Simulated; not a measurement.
## CaMn2P2 under a change: non-magnetic

Start from CaMn2P2 (space group P-3m1, No. 164; a = 3.7270 Å, c = 6.6855 Å; ferromagnetic; a cell from a computed database, its experimental status unchecked).

It is then changed as follows: the non-magnetic state is imposed and the cell is relaxed again.

Method: PBEsol (plane waves to 420 eV, PAW, spin-orbit coupling left out). Γ-centred 14×14×7 mesh, Fermi–Dirac width 0.05 eV.

| quantity | base | changed | shift |
|---|---|---|---|
| volume per atom | 16.08 Å³ | 15.80 Å³ | -0.289 Å³ |
| c/a ratio | 1.794 | 1.790 | -0.004 |
| space group (of the atoms, moments ignored) | P-3m1 (No. 164) | P-3m1 (No. 164) | – |
| shortest interatomic distance | 2.227 Å | 2.183 Å | -0.044 Å |
| energy relative to the base (σ→0) (to 0.01 eV only: unlike meshes or grids) | 0.00 eV/atom | +0.04 eV/atom | +0.04 eV/atom |
| band gap | zero | zero | – |

Other magnetic orders, which the real material may have, were not ruled out. Whether these cells are dynamically stable was not tested. Spin-polarised in the final run: base; the other runs are not. CaMn2P2 has a high density of states at the Fermi level and may be magnetic at this level.

The program is a first-principles code.
